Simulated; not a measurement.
A periodic model of anatase TiO2, F interstitial: The frame is taken from a snapshot of dynamics held at 750 K (mean kinetic temperature of the stretch 693 K), run with the CHGNet potential and a short-range wall. The name is that of the starting crystal, which the dynamics can distort; the cell is held at a set size, which can lie a per cent or two off the relaxed lattice, and any defect was built in by hand and is neutral. The stretch lasted under a few ps.

```xyz
49
Lattice="7.6616 0.0000 0.0000 0.0000 7.6616 0.0000 0.0000 0.0000 9.7825" Properties=species:S:1:pos:R:3 pbc="T T T"
Ti     7.4541     1.9176     2.3179
Ti     7.6069     0.1377     9.6729
O      0.1108     2.0390     0.5183
O      1.8414     1.6513     2.8245
O      0.3396     0.0543     1.7768
O      0.0630     2.1956     4.4808
Ti     1.9752     0.1678     7.2852
Ti     1.9879     1.9069     4.8088
O      2.1438     0.0674     5.1662
O      7.6391     0.2085     7.6845
O      2.2277     2.0287     6.7771
O      1.8742     0.2464     9.1986
Ti     0.1569     5.6604     2.3462
Ti     7.5116     3.9257     9.6608
O      0.1092     5.7940     0.2851
O      1.9753     5.9824     2.7266
O      0.4358     3.9663     2.0616
O      0.0404     5.7381     4.4679
Ti     1.8897     3.7506     7.5187
Ti     1.8736     5.6897     4.8691
O      1.8354     3.8807     5.2919
O      7.4928     3.9863     7.7507
O      1.8545     5.8700     6.8946
O      1.8540     3.4600     9.3719
Ti     3.7571     1.7680     2.5348
Ti     3.7435     7.5860     0.0588
O      3.7225     1.7462     0.5360
O      5.7995     1.2712     3.0583
O      3.8942     7.4940     2.0978
O      3.8943     2.2238     4.2885
Ti     5.7587     7.4949     7.2851
Ti     5.8967     1.8900     4.8082
O      5.9595     7.6122     5.2692
O      3.8267     7.5541     7.7918
O      5.5637     1.7996     6.6888
O      5.7373     7.5391     9.3765
Ti     4.0487     5.6413     2.5124
Ti     3.8154     3.7035     0.1400
O      3.6351     5.6425     0.4486
O      5.8645     5.5683     2.8905
O      3.8513     3.6897     2.0543
O      3.8584     5.6870     4.4156
Ti     5.5552     3.7262     7.1707
Ti     5.8463     5.7689     4.8153
O      5.7067     3.8488     5.3093
O      3.6897     3.9633     7.7225
O      5.5733     5.7207     6.6980
O      5.5969     3.8689     9.1831
F      6.0086     2.9370     1.3996
```

All values below come from PBE, scalar-relativistic without spin-orbit coupling (plane waves to 420 eV, PAW). Sampling: a 2×2×2 Γ-centred mesh; Fermi-Dirac width 0.02 eV; collinear spin, started from a total moment of 1 μB (at the end a net moment of 1.0 μB).

### Question
What static pressure (without the ions' kinetic part) does the frame have on this sampling and cutoff?

### Answer
-1.70 GPa

### Question
Predict the force on each atom.

### Answer

```json
[
 {"atom": "Ti1", "Fx": "1.02", "Fy": "-0.51", "Fz": "1.02"},
 {"atom": "Ti2", "Fx": "0.70", "Fy": "-0.32", "Fz": "0.59"},
 {"atom": "O3", "Fx": "0.24", "Fy": "-1.22", "Fz": "-2.73"},
 {"atom": "O4", "Fx": "1.53", "Fy": "0.75", "Fz": "0.45"},
 {"atom": "O5", "Fx": "-1.69", "Fy": "0.10", "Fz": "0.65"},
 {"atom": "O6", "Fx": "-0.72", "Fy": "-0.56", "Fz": "-0.41"},
 {"atom": "Ti7", "Fx": "0.39", "Fy": "-1.90", "Fz": "-0.13"},
 {"atom": "Ti8", "Fx": "-0.30", "Fy": "0.47", "Fz": "-0.67"},
 {"atom": "O9", "Fx": "-0.65", "Fy": "0.56", "Fz": "0.72"},
 {"atom": "O10", "Fx": "-0.46", "Fy": "-0.21", "Fz": "-0.16"},
 {"atom": "O11", "Fx": "-0.91", "Fy": "-0.93", "Fz": "0.68"},
 {"atom": "O12", "Fx": "0.63", "Fy": "-0.64", "Fz": "0.38"},
 {"atom": "Ti13", "Fx": "0.73", "Fy": "1.41", "Fz": "-0.09"},
 {"atom": "Ti14", "Fx": "-0.57", "Fy": "0.14", "Fz": "0.65"},
 {"atom": "O15", "Fx": "-0.57", "Fy": "-0.98", "Fz": "0.19"},
 {"atom": "O16", "Fx": "-0.11", "Fy": "-0.95", "Fz": "1.07"},
 {"atom": "O17", "Fx": "-0.25", "Fy": "-1.09", "Fz": "-0.07"},
 {"atom": "O18", "Fx": "0.52", "Fy": "0.10", "Fz": "-0.61"},
 {"atom": "Ti19", "Fx": "0.19", "Fy": "1.30", "Fz": "-1.83"},
 {"atom": "Ti20", "Fx": "0.86", "Fy": "-0.09", "Fz": "1.39"},
 {"atom": "O21", "Fx": "0.34", "Fy": "0.56", "Fz": "-0.16"},
 {"atom": "O22", "Fx": "0.94", "Fy": "-0.72", "Fz": "0.19"},
 {"atom": "O23", "Fx": "-0.16", "Fy": "-0.03", "Fz": "-0.57"},
 {"atom": "O24", "Fx": "0.05", "Fy": "1.03", "Fz": "-0.59"},
 {"atom": "Ti25", "Fx": "-0.62", "Fy": "-0.53", "Fz": "-0.81"},
 {"atom": "Ti26", "Fx": "-0.02", "Fy": "-0.51", "Fz": "-0.82"},
 {"atom": "O27", "Fx": "0.43", "Fy": "0.53", "Fz": "-0.72"},
 {"atom": "O28", "Fx": "0.30", "Fy": "0.28", "Fz": "-0.86"},
 {"atom": "O29", "Fx": "0.16", "Fy": "0.48", "Fz": "-0.56"},
 {"atom": "O30", "Fx": "-0.61", "Fy": "-0.38", "Fz": "1.16"},
 {"atom": "Ti31", "Fx": "-0.62", "Fy": "0.80", "Fz": "-0.31"},
 {"atom": "Ti32", "Fx": "0.19", "Fy": "0.15", "Fz": "0.63"},
 {"atom": "O33", "Fx": "-0.22", "Fy": "-0.08", "Fz": "0.30"},
 {"atom": "O34", "Fx": "0.43", "Fy": "0.28", "Fz": "0.18"},
 {"atom": "O35", "Fx": "-0.13", "Fy": "0.85", "Fz": "1.70"},
 {"atom": "O36", "Fx": "-0.11", "Fy": "0.36", "Fz": "-0.21"},
 {"atom": "Ti37", "Fx": "-1.64", "Fy": "0.09", "Fz": "-0.01"},
 {"atom": "Ti38", "Fx": "-0.23", "Fy": "0.54", "Fz": "-0.42"},
 {"atom": "O39", "Fx": "0.34", "Fy": "-0.32", "Fz": "0.04"},
 {"atom": "O40", "Fx": "0.01", "Fy": "0.25", "Fz": "-1.32"},
 {"atom": "O41", "Fx": "-0.66", "Fy": "0.85", "Fz": "-0.07"},
 {"atom": "O42", "Fx": "0.24", "Fy": "-0.02", "Fz": "-0.67"},
 {"atom": "Ti43", "Fx": "-0.04", "Fy": "0.03", "Fz": "0.58"},
 {"atom": "Ti44", "Fx": "-0.45", "Fy": "-0.03", "Fz": "0.33"},
 {"atom": "O45", "Fx": "0.46", "Fy": "-0.70", "Fz": "-0.68"},
 {"atom": "O46", "Fx": "0.81", "Fy": "-0.18", "Fz": "0.07"},
 {"atom": "O47", "Fx": "0.27", "Fy": "0.41", "Fz": "1.90"},
 {"atom": "O48", "Fx": "-0.24", "Fy": "0.20", "Fz": "-0.50"},
 {"atom": "F49", "Fx": "0.20", "Fy": "0.37", "Fz": "1.10"}
]
```
(forces in eV/Å)
